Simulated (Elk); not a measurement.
A self-consistent single point of SrO (Cm, 2 atoms in the cell) with Elk.

Method: PBE, all-electron FP-LAPW, Elk's shipped species files, APW+lo basis with extra local orbitals (Elk).

The change in words: lattice scaled by 0.98. Reference geometry:
```
CELL_PARAMETERS angstrom
      0.00000     2.58379     2.58379
      2.58379     0.00000     2.58379
      2.58379     2.58379     0.00000
ATOMIC_POSITIONS crystal
  Sr 0.49868 0.49862 0.50509
  O  0.00132 0.00138 0.99491
```

Reference input (self-consistent single point, DFT, PBE, all-electron FP-LAPW, Elk's shipped species files, APW+lo basis with extra local orbitals): xctype = 20; rgkmax = 7.5; stype = 3; swidth = 0.000367493 Ha; ngridk = 8 8 8; tforce = true; gmaxvr = 18 1/bohr; lmaxapw = 10; lmaxo = 8; nxlo = 2; lorbcnd = true; lradstp = 2. This run's input differs from it in these lines:

```diff
@@ -46,5 +46,5 @@
 avec
-    0.0000000000    2.5837850000    2.5837850000
-    2.5837850000    0.0000000000    2.5837850000
-    2.5837850000    2.5837850000    0.0000000000
+    0.0000000000    2.5321090000    2.5321090000
+    2.5321090000    0.0000000000    2.5321090000
+    2.5321090000    2.5321090000    0.0000000000
```

Log, with long lists cut:

```
│ Self-consistent loop started │
│ Loop number : 1 │
 total energy                :     -3261.36398848
│ Loop number : 2 │
 total energy                :     -3261.32112852
RMS change in Kohn-Sham potential (target) :   0.8205281808     (  0.1000000000E-05)
Absolute change in total energy (target)   :   0.4285995885E-01 (  0.1000000000E-03)
│ Loop number : 3 │
 total energy                :     -3261.22871606
RMS change in Kohn-Sham potential (target) :   0.8077896375     (  0.1000000000E-05)
Absolute change in total energy (target)   :   0.1031274497     (  0.1000000000E-03)
│ Loop number : 4 │
   [... lines left out ...]
Absolute change in total energy (target)   :   0.4519698700E-03 (  0.1000000000E-03)
│ Loop number : 14 │
 total energy                :     -3255.25587777
RMS change in Kohn-Sham potential (target) :   0.9189857505E-06 (  0.1000000000E-05)
Absolute change in total energy (target)   :   0.1419260311E-03 (  0.1000000000E-03)
│ Loop number : 15 │
 total energy                :     -3255.25585982
RMS change in Kohn-Sham potential (target) :   0.2325965329E-06 (  0.1000000000E-05)
Absolute change in total energy (target)   :   0.5343842986E-04 (  0.1000000000E-03)
Convergence targets achieved

│ Loop number : 16 │

Energies :
 Fermi                       :     0.210814006661
 total energy                :     -3255.25586034

Density of states at Fermi energy :   0.2721220302E-06
 (states/Hartree/unit cell)

Estimated indirect band gap :   0.1220343230
 from k-point      1 to k-point    289
Estimated direct band gap   :   0.1233313248
 at k-point    289

Charges :
 core                        :    30.00000000
 valence                     :    16.00000000
 interstitial                :    2.192972848
 muffin-tins (core leakage)
  species :    1 (Sr)
   atom    1                 :    36.13039857     (  0.2937241759E-04)
  species :    2 (O)
   atom    1                 :    7.676628577     (  0.1008719264E-07)
 total in muffin-tins        :    43.80702715
   [... lines left out ...]
   total force               :    -0.00092434   -0.00094609    0.00065780
   total magnitude           :     0.00147722
 species :    2 (O)
  atom :    1
   Hellmann-Feynman          :     0.00033430    0.00032258   -0.00020299
   IBS                       :     0.00059004    0.00062351   -0.00045481
   total force               :     0.00092434    0.00094609   -0.00065780
   total magnitude           :     0.00147722
```

The run converged in 16 iterations. The count includes the last loop, which Elk runs after its targets are met. Against the reference run the free energy goes up by 28.7 meV/atom, the largest force goes from 0.055 to 0.076 eV/Å and the gap on the mesh goes from 3.355 to 3.321 eV.

The starting cell comes from a database of computed structures (which also holds hypothetical and non-ambient phases and stackings), without a prior relaxation at this level. Its atoms were displaced at random from the sites of space group no. 225. For this run, on top of that: lattice scaled by 0.98. Values depend on the basis (sphere radii, cutoffs, local orbitals), which need not be converged.

Cost on one core of a shared machine: roughly 5 min.
